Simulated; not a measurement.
The starting structures come from a database of crystals and need not be the phases stable at ambient conditions.

## Evanescent states of RbIO3 (R3m, not sure to be the ambient phase, 5 atoms a cell, 18.5 Å³ an atom) along the normal of (100) in hexagonal axes

All values below come from r2SCAN (plane waves, PAW).

No gap correction and no spin-orbit coupling.

Energies count from the valence-band top; κ is the least over a 6×4 mesh across the current.

```tsv
E (eV)	κ (1/Å)	where
0.08	0.194	off Γ
0.24	0.281	off Γ
0.40	0.305	off Γ
0.56	0.317	off Γ
0.72	0.324	off Γ
0.88	(withheld)	off Γ
1.04	(withheld)	off Γ
1.20	(withheld)	off Γ
1.36	(withheld)	off Γ
1.52	(withheld)	off Γ
1.68	(withheld)	off Γ
1.84	(withheld)	off Γ
2.00	(withheld)	off Γ
2.16	(withheld)	off Γ
2.32	(withheld)	off Γ
2.48	0.261	off Γ
2.64	0.232	off Γ
2.80	0.197	off Γ
2.96	0.152	off Γ
3.12	0.080	off Γ
```

Q: Some entries are withheld; supply them.

A: 
- 0.88, κ (1/Å): 0.329
- 1.04, κ (1/Å): 0.331
- 1.20, κ (1/Å): 0.331
- 1.36, κ (1/Å): 0.330
- 1.52, κ (1/Å): 0.327
- 1.68, κ (1/Å): 0.322
- 1.84, κ (1/Å): 0.315
- 2.00, κ (1/Å): 0.307
- 2.16, κ (1/Å): 0.294
- 2.32, κ (1/Å): 0.279
